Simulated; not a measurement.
Consider CdF$_{2}$ in the fluorite structure (space group Fm-3m, No. 225; a = 5.481 Å). Axes: x, y, z lie along the cube axes.

The values are results of PBE, PAW, 420 eV (scalar-relativistic without spin-orbit coupling), not measurements.

Base values:

- Smallest direct gap = 3.47 eV
- Band gap = 2.92 eV

It is then changed as follows: uniaxial strain ε_zz = −1.50 %, all other strain components held at zero, atoms relaxed at fixed cell.

Estimate the effect on the stress.

The stress (xx, yy, zz, yz, xz, xy; compression positive) is (0.92, 0.92, 2.54, 0.00, 0.00, 0.00) GPa.

What happens to the energy relative to the base?

The energy grows by 1.6 meV/atom.

Predict the new smallest direct gap.

The smallest direct gap goes up by 0.02 eV, from 3.47 eV to 3.49 eV.

Predict the new band gap.

The band gap increases by 0.04 eV (2.92 eV → 2.96 eV).

Stability against distortions was not tested.
